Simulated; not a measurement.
Worked example: self-consistent single point of ZnGeN₂ (Pna2_1, 16 atoms in the cell) in the unnamed code.

Computed with LDA (PW92), PAW files made with PBE (plane waves; the unnamed code).

```
CELL_PARAMETERS angstrom
      5.49751     0.00000     0.00000
      0.00000     6.48806     0.00000
      0.00000     0.00000     5.23590
ATOMIC_POSITIONS crystal
  Zn 0.58333 0.87544 0.99931
  Zn 0.41667 0.12456 0.49931
  Zn 0.91667 0.37544 0.49931
  Zn 0.08333 0.62456 0.99931
  Ge 0.07680 0.12541 0.00026
  Ge 0.92320 0.87459 0.50026
  Ge 0.42320 0.62541 0.50026
  Ge 0.57680 0.37459 0.00026
  N  0.59769 0.85963 0.39243
  N  0.40231 0.14037 0.89243
  N  0.90231 0.35963 0.89243
  N  0.09769 0.64037 0.39243
  N  0.56613 0.39008 0.35900
  N  0.43387 0.60992 0.85900
  N  0.93387 0.89008 0.85900
  N  0.06613 0.10992 0.35900
```

Reference input (self-consistent single point, DFT, PBE, plane waves, PAW files): kpoints.mp_grid.grid = 3 3 3; hamiltonian.xc = pbe; hamiltonian.pseudopotentials = {kind: paw} (the program's default PAW files); scf.occupations.method = fixed. This run's input differs from it in these lines:

Unnamed-code input:
```diff
@@ -25,3 +25,3 @@
 hamiltonian:
-  xc: pbe
+  xc: lda
   pseudopotentials: { paw: { folder: ./paw }, kind: paw }
```

Log, with long lists cut:

```
SCF iter   1: F=—  HF=-32848.482604 eV  |F-HF|=—  |Δ(HF+E_count)|=         —  Δρ=9.45e-2  dr2=1.59e1  ethr=3.10e-3  ⟨swp⟩=4.8  Hψ=2446  notcnv=0  defer=103
all-band conjugate gradients solve this SCF's bands
preconditioner: auto → Resta (q_TF=auto, 2.613 Å⁻¹)
SCF iter   2: F=—  HF=-32844.250866 eV  |F-HF|=—  |Δ(HF+E_count)|=    4.23e0  Δρ=3.53e-2  dr2=1.37e0  ethr=3.10e-3  ⟨swp⟩=2.2  Hψ=1282  notcnv=0  defer=101
   [... lines left out ...]
SCF iter   8: F=—  HF=-32843.790556 eV  |F-HF|=—  |Δ(HF+E_count)|=   7.53e-5  Δρ=7.61e-5  dr2=8.08e-6  ethr=6.05e-8  ⟨swp⟩=3.0  Hψ=1519  notcnv=0  defer=70
SCF iter   9: F=—  HF=-32843.790556 eV  |F-HF|=—  |Δ(HF+E_count)|=   3.29e-7  Δρ=2.54e-5  dr2=8.24e-7  ethr=5.61e-9  ⟨swp⟩=2.0  Hψ=973  notcnv=0  defer=70
SCF iter  10: F=—  HF=-32843.790557 eV  |F-HF|=—  |Δ(HF+E_count)|=   1.53e-7  Δρ=1.55e-5  dr2=4.42e-7  ethr=5.72e-10  ⟨swp⟩=2.0  Hψ=1050  notcnv=0  defer=70
SCF iter  11: F=-32843.790557 eV  HF=-32843.790557 eV  |F-HF|=9.02e-10  |Δ(HF+E_count)|=   7.94e-8  Δρ=2.70e-6  dr2=1.14e-8  ethr=6.94e-11  ⟨swp⟩=11.5  Hψ=3964  notcnv=0
SCF 1 converged in 11 iterations: F = -32843.790557 eV  dr2 = 1.14e-8
Free energy (F): -32843.790557 eV
Internal energy: -32843.790557 eV  (E = F + TS)
E sigma→0 (E₀):  -32843.790557 eV
Fermi energy:    8.959456 eV
--- Forces (eV/Å), atoms counted from 1 ---
  atom   1  Zn     0.05196906    -0.02698760     0.00509485
  atom   2  Zn    -0.05196906     0.02698760     0.00509485
  atom   3  Zn    -0.05196906    -0.02698760     0.00509485
  atom   4  Zn     0.05196906     0.02698760     0.00509485
  atom   5  Ge    -0.01445534    -0.01287560    -0.00917507
  atom   6  Ge     0.01445534     0.01287560    -0.00917507
  atom   7  Ge     0.01445534    -0.01287560    -0.00917507
  atom   8  Ge    -0.01445534     0.01287560    -0.00917507
  atom   9  N     -0.01236818     0.04389885    -0.04616309
   [... lines left out ...]
  atom  16  N      0.03937764     0.04932965     0.05024552
--- Stress (GPa, compression-positive) ---
      -10.059892       0.000000       0.000000
        0.000000     -10.542830      -0.000000
        0.000000      -0.000000     -10.052714
  P = ⅓ Tr σ = -10.2185 GPa (-102.185 kbar)
  The stress holds the Pulay correction. Without it, at fixed plane waves, as pw.x and ABINIT print it: P = -10.6498 GPa
```

The run converged in 11 iterations. Against the reference run the pressure goes from 0.98 to -10.22 GPa, the largest force goes from 0.088 to 0.081 eV/Å and the gap on the mesh goes from 1.702 to 1.715 eV.

The starting cell comes from a database of computed structures (which also holds hypothetical and non-ambient phases and stackings), without a prior relaxation at this level. Its lattice was rescaled by a random factor within 2.5 % of one. With a pressure of about -10 GPa the cell is away from its equilibrium volume at this level. The unnamed code's pressure includes its estimate of the finite-basis (Pulay) stress.
